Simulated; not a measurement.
Input for TiSe2 on CaF2-ML (TiSe2 octahedral (1T); facing Se atop F, held by symmetry; CaF2-ML a predicted or substrate-bound sheet, here free; layers strained to one cell):

Input:
```yaml
crystal:
  lattice:
    - [3.591835118, 0.0, 0.0]
    - [-1.795917559, 3.11062046, 0.0]
    - [0.0, 0.0, 26.1]
  atoms:
    - { symbol: F, position: [0.6666667, 0.3333333, 0.3448276] }
    - { symbol: Ca, position: [0.0, 0.0, 0.3812261] }
    - { symbol: F, position: [0.3333333, 0.6666667, 0.4176245] }
    - { symbol: Se, position: [0.3333333, 0.6666667, 0.5363985] }
    - { symbol: Ti, position: [0.0, 0.0, 0.5957854] }
    - { symbol: Se, position: [0.6666667, 0.3333333, 0.6551724] }
  symmetry: { detect: true }
basis:
  ecutwfc: 420
  ecutrho_ratio: 4
  xc_grid: 2
kpoints:
  mp_grid: { grid: [15, 15, 1] }
hamiltonian:
  xc: pbe
  dispersion: d3bj
  pseudopotentials: { kind: paw }
scf:
  n_extra_bands: 17
  occupations: { method: fermi_dirac, width: 0.05 }
output:
  forces: true
  eigenstates:
    kpoints:
      - [0.0, 0.0, 0]
      - [0.333333, 0.333333, 0]
      - [-0.5, 0.0, 0]
      - [0.166667, 0.166667, 0]
    e_range: [-3, 3.5]
    localisation: true
efield:
  axis: 3
  dipole_correction: true
relax:
  f_tol: 0.012
  max_steps: 80
```

Method: PBE+D3(BJ) (plane waves to 420 eV, PAW). Spin–orbit coupling is left out; the runs are not spin-polarised. Its k-point mesh 15×15×1, Fermi–Dirac width 0.05 eV. A dipole correction is on.

Question: Write the closing report of this run, without the band table and long remarks, to eight decimals at most.

Answer: 
```
SCF converged after 7 iterations
Free energy (F): -16881.819082 eV
Harris-Foulkes:  -16881.819082 eV  (|F-HF|=4.18e-9)
Internal energy: -16881.813637 eV  (E = F + TS)
E sigma→0 (E₀):  -16881.816359 eV
Entropy (-TS):   -0.005445 eV (-0.908 meV/atom)
Fermi energy:    -0.299396 eV
Dipole field:    D = -0.005687 V/Å  (p = -0.009166 e·Å, saw-weighted, corrected)
Work function:   Φ+ = 5.4002 eV   Φ− = 5.2518 eV
Levels:          The Fermi level and band energies are counted from a zero that moves with the ramp; work functions are not
--- Per-component energies (eV) ---
  E_band       = -1708.600612
  E_kinetic    = 1201.190082
  E_local      = -68402.154549  (includes V_loc(G=0)·N_el)
  E_nonlocal   = -975.271300
  E_hartree    = 33545.710543
  E_xc         = -604.984990
  E_vxc        = -696.856674  (∫ρ·V_xc dr)
  E_paw        = -6128.134145  (= ΣΔE_a)
  E_vpaw       = 72.861890  (= ΣTr[D̂ρ^β])
  E_aug_tail   = 0.003080  (compensation charges beyond the density's cutoff)
  E_efield     = 0.000026  (sawtooth field / dipole correction)
  E_vefield    = 0.210981  (∫n·V_field dr)
  E_ewald      = 24483.082582
  E_disp       = -1.254965  (pairwise vdW)
  E_smearing   = -0.005445  (= −TS)
  E_closure    = 0.000000  (closes the sum)
  Σ components = -16881.819082   (vs F -16881.819082, Δ=0.00e0)
--- Forces (eV/Å), atoms counted from 1 ---
  atom   1  F     0.00000000    0.00000000     0.00122663
  atom   2  Ca    0.00000000    0.00000000     0.00081304
  atom   3  F      0.00000000     0.00000000    -0.00239408
  atom   4  Se    0.00000000    0.00000000    -0.00035657
  atom   5  Ti    0.00000000    0.00000000     0.00018647
  atom   6  Se     0.00000000     0.00000000     0.00061399
  max |Σ_I F_I| component: 8.95e-5 eV/Å
--- Relaxed structure (4 steps of the walk, 4 accepted, 0 SCFs on fresh bases) ---
  F+E_penalty+E_count = -16881.81908204 eV   max|allowed force component| = 2.409e-3 eV/Å
  atoms:
    - { symbol: F, position: [0.66666667, 0.33333333, 0.34168933] }
    - { symbol: Ca, position: [0.0, 0.0, 0.37858802] }
    - { symbol: F, position: [0.33333333, 0.66666667, 0.41498630] }
    - { symbol: Se, position: [0.33333333, 0.66666667, 0.54056752] }
    - { symbol: Ti, position: [0.0, 0.0, 0.59849973] }
    - { symbol: Se, position: [0.66666667, 0.33333333, 0.65670361] }
```

Cost: about 60 core-seconds (a rough figure).
